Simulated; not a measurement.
Consider Ta2O5 (space group C2, No. 5; a = 5.9244 Å, b = 5.0763 Å, c = 5.7491 Å, α = γ = 90.00°, β = 117.45°; a cell from a computed database, its experimental status unchecked).

Modification: the cell is scaled by 1.0061 in all directions, atoms relaxed at fixed cell.

Levels (PAW): PBEsol (420 eV, no spin-orbit coupling); r2SCAN (500 eV, scalar-relativistic without spin-orbit coupling); HSE06 (420 eV, no SOC).

At the geometry relaxed with PBEsol, these levels gave the following band gaps, in shuffled order: (a) 2.40 eV, (b) 2.83 eV, (c) 3.85 eV.

Problem. Match each gap to its level.

Solution. (a) PBEsol; (b) r2SCAN; (c) HSE06.

Single points use the geometry relaxed with PBEsol. HSE06 gaps are upper bounds (no full band path). Spin-orbit coupling, missing from the scalar runs, can matter with Ta. The cells carry an imposed strain or load. Whether these cells are dynamically stable was not tested.
